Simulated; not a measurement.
# Si/AlAs (001) superlattice on Si, mixed-cation interfaces in a 2x1 pattern

A (001) superlattice of 6 double layers of Si and 6 of AlAs (both in the zinc blende type), in-plane lattice that of Si; at each interface one plane holds the two cations half and half, in a 2x1 pattern; the cell holds Al12Si24As12.

Method: PBE (plane waves to 420 eV, PAW). No spin–orbit coupling; PBE gaps are too small against experiment. Its k-point mesh 3×6×1, Fermi–Dirac width 0.01 eV.

The period is 34.30 Å and the in-plane lattice vector is 7.738 Å. The strain of bulk AlAs held on this lattice, in plane and along the normal comes out as -4.49 %, then +4.05 % and the PBE gap of the superlattice over the mesh and listed points off it is under 0.05 eV.

```yaml
crystal:
  lattice:
    - [7.73808, 0.00000, 0.00000]
    - [0.00000, 3.86904, 0.00000]
    - [0.00000, 0.00000, 34.29613]
  atoms:
    - { symbol: Al, position: [0.00000, 0.00000, 0.99905] }
    - { symbol: Si, position: [0.50000, 0.00000, 0.00318] }
    - { symbol: Si, position: [0.25027, 0.00000, 0.04127] }
    - { symbol: Si, position: [0.74973, 0.00000, 0.04127] }
    - { symbol: Si, position: [0.25552, 0.50000, 0.08103] }
    - { symbol: Si, position: [0.74448, 0.50000, 0.08103] }
    - { symbol: Si, position: [0.00000, 0.50000, 0.11960] }
    - { symbol: Si, position: [0.50000, 0.50000, 0.12209] }
    - { symbol: Si, position: [0.00000, 0.00000, 0.15968] }
    - { symbol: Si, position: [0.50000, 0.00000, 0.16162] }
    - { symbol: Si, position: [0.24747, 0.00000, 0.20046] }
    - { symbol: Si, position: [0.75253, 0.00000, 0.20046] }
    - { symbol: Si, position: [0.24749, 0.50000, 0.24029] }
    - { symbol: Si, position: [0.75251, 0.50000, 0.24029] }
    - { symbol: Si, position: [0.00000, 0.50000, 0.28097] }
    - { symbol: Si, position: [0.50000, 0.50000, 0.27923] }
    - { symbol: Si, position: [0.00000, 0.00000, 0.32099] }
    - { symbol: Si, position: [0.50000, 0.00000, 0.31887] }
    - { symbol: Si, position: [0.25468, 0.00000, 0.35972] }
    - { symbol: Si, position: [0.74532, 0.00000, 0.35972] }
    - { symbol: Si, position: [0.25040, 0.50000, 0.39955] }
    - { symbol: Si, position: [0.74960, 0.50000, 0.39955] }
    - { symbol: Si, position: [0.00000, 0.50000, 0.43794] }
    - { symbol: Si, position: [0.50000, 0.50000, 0.44039] }
    - { symbol: Al, position: [0.00000, 0.00000, 0.47839] }
    - { symbol: Si, position: [0.50000, 0.00000, 0.48070] }
    - { symbol: As, position: [0.25392, 0.00000, 0.52303] }
    - { symbol: As, position: [0.74608, 0.00000, 0.52303] }
    - { symbol: Al, position: [0.25739, 0.50000, 0.56663] }
    - { symbol: Al, position: [0.74261, 0.50000, 0.56663] }
    - { symbol: As, position: [0.00000, 0.50000, 0.60825] }
    - { symbol: As, position: [0.50000, 0.50000, 0.61172] }
    - { symbol: Al, position: [0.00000, 0.00000, 0.65218] }
    - { symbol: Al, position: [0.50000, 0.00000, 0.65480] }
    - { symbol: As, position: [0.24635, 0.00000, 0.69686] }
    - { symbol: As, position: [0.75365, 0.00000, 0.69686] }
    - { symbol: Al, position: [0.24696, 0.50000, 0.74031] }
    - { symbol: Al, position: [0.75304, 0.50000, 0.74031] }
    - { symbol: As, position: [0.00000, 0.50000, 0.78470] }
    - { symbol: As, position: [0.50000, 0.50000, 0.78271] }
    - { symbol: Al, position: [0.00000, 0.00000, 0.82829] }
    - { symbol: Al, position: [0.50000, 0.00000, 0.82604] }
    - { symbol: As, position: [0.25490, 0.00000, 0.87057] }
    - { symbol: As, position: [0.74510, 0.00000, 0.87057] }
    - { symbol: Al, position: [0.24978, 0.50000, 0.91400] }
    - { symbol: Al, position: [0.75022, 0.50000, 0.91400] }
    - { symbol: As, position: [0.00000, 0.50000, 0.95563] }
    - { symbol: As, position: [0.50000, 0.50000, 0.95954] }
```
